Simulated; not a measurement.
**Enthalpy of formation of SnS (model structure, started from the WC type, P-6m2, No. 187, 2 atoms in the cell) at several levels of theory**

No measured value is used here.

```tsv
level (code)	value (eV/atom)
PBE	-0.301
PBEsol	-0.318
PBE-D3(BJ)	-0.348
```

Density-functional levels without +SOC have no spin–orbit coupling, which shifts binding energies of heavy elements. PBE-D3(BJ): a distance lies near a switch of the dispersion term, which can move the cell. Each level is taken at its own relaxed cell. The program's density-functional and Hartree–Fock values are scalar-relativistic unless marked +SOC, with PAW data made under PBE.

A model structure was made by putting elements into a prototype or built by hand; it is no filed structure, need not be a known phase, and can be a saddle point held by its symmetry.

The program is an electronic-structure code.
